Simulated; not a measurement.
Consider NaCl in the rock salt structure (space group Fm-3m, No. 225; a = 5.601 Å). Axes: x, y, z lie along the cube axes.

Method: DFT with PBEsol, PAW potentials and a 420 eV plane-wave cutoff, no SOC.

For the base:

```
Item                                        Result
-----------------------------  -------------------
Shortest interatomic distance           5.293 bohr
Electron mass                       0.39 mₑ (at Γ)
Pressure                                  0.01 GPa
Valence-band top at Γ          0.00, 0.00, 0.00 eV
```

The change: the cell is compressed by 1.00 % along z with no lateral relaxation; the atoms relax in the strained cell.

### Question
Estimate the effect on the electron mass.

### Answer
The electron mass stays 0.39 mₑ (at Γ).

### Question
What happens to the pressure?

### Answer
The pressure (mean of the normal stresses, compression positive) goes up by 0.27 GPa (0.01 GPa → 0.28 GPa).

### Question
Estimate the effect on the valence-band top at Γ.

### Answer
The valence-band top at Γ (three highest levels, from the VBM) changes from 0.00, 0.00, 0.00 eV to 0.00, 0.00, -0.01 eV.

### Question
Predict the new energy relative to the base.

### Answer
The energy goes up by 0.4 meV/atom.

The levels and masses belong to the bands next to the band gap. Effective masses come from finite differences of ±0.01 Å⁻¹. Stability against distortions was not tested.
